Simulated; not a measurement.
Data:

End structure of the (110) surface of C54 TiSi2 in its 1x1 cell (cut with top plane 2 Ti, bottom plane 2 Ti), outermost plane spacing 0.68 Å in the ideal cut (one of several cuts of this face), with 2 Ti a cell over the bulk's ratio:

```yaml
crystal:
  lattice:
    - [4.78268, 0.00000, 0.00000]
    - [0.00000, 8.56099, 0.00000]
    - [0.00000, 0.00000, 26.50000]
  atoms:
    - { symbol: Ti, position: [0.75661, 0.00227, 0.30754] }
    - { symbol: Ti, position: [0.25661, 0.74773, 0.30754] }
    - { symbol: Si, position: [0.00068, 0.50882, 0.33341] }
    - { symbol: Si, position: [0.50068, 0.24118, 0.33341] }
    - { symbol: Si, position: [0.75017, 0.74998, 0.35263] }
    - { symbol: Si, position: [0.25017, 0.00002, 0.35263] }
    - { symbol: Ti, position: [0.49649, 0.50085, 0.38158] }
    - { symbol: Ti, position: [0.99649, 0.24915, 0.38158] }
    - { symbol: Si, position: [0.73331, 0.99893, 0.40733] }
    - { symbol: Si, position: [0.23331, 0.75107, 0.40733] }
    - { symbol: Si, position: [0.50019, 0.24902, 0.43511] }
    - { symbol: Si, position: [0.00019, 0.50098, 0.43511] }
    - { symbol: Ti, position: [0.24206, 0.00027, 0.46072] }
    - { symbol: Ti, position: [0.74206, 0.74973, 0.46072] }
    - { symbol: Si, position: [0.48618, 0.49945, 0.48593] }
    - { symbol: Si, position: [0.98618, 0.25055, 0.48593] }
    - { symbol: Si, position: [0.24596, 0.75055, 0.51407] }
    - { symbol: Si, position: [0.74596, 0.99945, 0.51407] }
    - { symbol: Ti, position: [0.99008, 0.50027, 0.53928] }
    - { symbol: Ti, position: [0.49008, 0.24973, 0.53928] }
    - { symbol: Si, position: [0.23195, 0.00098, 0.56489] }
    - { symbol: Si, position: [0.73195, 0.74902, 0.56489] }
    - { symbol: Si, position: [0.99883, 0.25107, 0.59267] }
    - { symbol: Si, position: [0.49883, 0.49893, 0.59267] }
    - { symbol: Ti, position: [0.73565, 0.00085, 0.61842] }
    - { symbol: Ti, position: [0.23565, 0.74915, 0.61842] }
    - { symbol: Si, position: [0.98197, 0.50002, 0.64737] }
    - { symbol: Si, position: [0.48197, 0.24998, 0.64737] }
    - { symbol: Si, position: [0.73146, 0.74118, 0.66659] }
    - { symbol: Si, position: [0.23146, 0.00882, 0.66659] }
    - { symbol: Ti, position: [0.47554, 0.50227, 0.69246] }
    - { symbol: Ti, position: [0.97554, 0.24773, 0.69246] }
```

Slab: 32 atoms, Si20Ti12, 10.4 Å thick at the start (thin: gaps and levels are the slab's own); k 8x5x1, smearing 0.1 eV, dipole-corrected; all atoms relaxed; held to the start's symmetry, so lower structures may exist; no spin, no spin-orbit, no U.

Q: What work function of the top face does the program with PBE give?

A: 3.25 eV
